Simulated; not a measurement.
# One base run on a (101) slab of SiRu (cut from a parent of space group no. 198; 16 atoms in the cell) and variants with one or two settings moved

```xyz
16
Lattice="4.6601 0.0000 0.0000 0.0000 6.5904 0.0000 0.0000 0.0000 20.1606" Properties=species:S:1:pos:R:3 pbc="T T T"
Si     1.5732     5.2958     7.0000
Si     3.0869     6.3662     9.2479
Si     0.7569     2.5778     7.5832
Si     3.9032     3.6482     9.8311
Si     1.5732     2.0006    10.3295
Si     3.0869     3.0711    12.5774
Si     0.7569     5.8730    10.9127
Si     3.9032     0.3531    13.1606
Ru     2.9331     2.0006     8.3862
Ru     1.7270     4.4430     9.2479
Ru     4.0570     4.5011     7.5832
Ru     0.6031     0.3531     8.4449
Ru     2.9331     5.2958    11.7157
Ru     1.7270     1.1478    12.5774
Ru     4.0570     1.2059    10.9127
Ru     0.6031     3.6482    11.7744
```

Base run A: PBE, PAW files, self-consistent single point.

Its settings: kpoints.mp_grid.grid = 3 2 1; hamiltonian.xc = pbe; hamiltonian.pseudopotentials = {kind: paw} (the program's default PAW files); scf.occupations.method = cold; scf.occupations.width = 0.02 Ry.

The starting cell comes from a database of computed structures (which also holds hypothetical and non-ambient phases and stackings), without a prior relaxation at this level. The slab is cut from that crystal, and its faces are unrelaxed. Its lattice was rescaled in the plane by a random factor within 2.5 % of one. Spin polarisation is off. Without a gap this mesh is coarse (it stands for a supercell whose shortest in-plane vector is 13 Å).

ΔF is the free energy per atom less that of run A. A dash stands where there is no value to compare (another energy zero or no entropy term, no result, no spin, no clean gap, or a mesh too coarse for one). 

Run A gave: largest force (eV/Å) 0.824; k-points 4.

Runs:
- B: hamiltonian.pseudopotentials: {kind: paw} (the program's default PAW files) → {kind: paw_fr}; magnetization.noncollinear: default → true; magnetization.spin_orbit: default → false
- C: kpoints.mp_grid.grid: 3 2 1 → 4 3 1
- D: kpoints.mp_grid.grid: 3 2 1 → 2 2 1; kpoints.mp_grid.shift: default → 0.5 0.5 0
- E: scf.occupations.width: 0.02 Ry → 0.011 Ry
- F: vacuum of 18 angstrom (first run: 14 Å); efield.axis: default → 3; efield.dipole_correction: default → true
- G: scf.mixing.algorithm: default (the program chose MSR1) → anderson; scf.mixing.beta: default → 0.5
- H: scf.mixing.preconditioner: default (the program chose LDOS) → none

What does run E change against A?

The free energy goes down by 2.1 meV/atom and the largest force goes from 0.824 to 0.791 eV/Å.

```tsv
run	ΔF (meV/atom)	largest force (eV/Å)	k-points
A	0.00	0.824	4
B	–	0.824	4
C	-0.51	0.832	6
D	-1.28	1.007	1
E	-2.1	0.791	4
F	0.01	0.824	4
G	0.00	0.823	4
H	0.00	0.823	4
```

Keys are those of the program.
